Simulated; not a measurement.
Consider SrTe in the rock salt structure (space group Fm-3m, No. 225; a = 6.719 Å). Axes: x, y, z lie along the cube axes.

Computed with PBE, spin-orbit coupling left out.

The change: uniaxial strain ε_zz = −1.50 %, all other strain components held at zero, atoms relaxed at fixed cell.

Q: Predict the stress tensor and what it implies for the stiffness.

A: Stress of the strained cell less that of the base (GPa, compression positive):
```
   0.17    0.00    0.00
   0.00    0.17    0.00
   0.00    0.00    1.24
```

Then −Δσ_ii/ε with ε = -0.0150 gives secant stiffness values (nonlinear terms included at this strain): C33 ≈ 83 GPa.

No phonon test of stability was made.
